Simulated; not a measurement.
# TeO2 (P2₁2₁2₁, No. 19): properties by level of theory

Reference values: equilibrium volume per atom 15.13 Å³/atom (measured, 296 K, copied from a table, unchecked, not corrected to a static lattice; as tabulated in doi:10.1107/S2414314617017576).

| level (code) | volume per atom (Å³/atom) | cohesive energy (eV/atom) |
|---|---|---|
| LDA | 13.97 | 4.92 |
| PBE | [?] | 3.86 |
| PBEsol | 15.14 | 4.25 |
| PBE-D3(BJ) | 15.35 | [?] |
| r²SCAN | [?] | [?] |
| r²SCAN-D4 | 15.36 | 3.80 |

Fill in the missing entries.


- PBE, volume per atom (Å³/atom): 17.05
- PBE-D3(BJ), cohesive energy (eV/atom): 4.07
- r²SCAN, volume per atom (Å³/atom): 15.85
- r²SCAN, cohesive energy (eV/atom): 3.71

Caveats: PBE's cell is over a tenth larger than the published one. This is the level's own overestimate: in the same structure, PBEsol and PBE-D3(BJ) come close to the measured volume. The program's density-functional and Hartree–Fock values are scalar-relativistic unless marked +SOC, with PAW data made under PBE.

Free atoms are spin-polarised, in the lowest state found; at levels without +SOC their spin–orbit coupling is left out.

Computed values are for the static lattice.
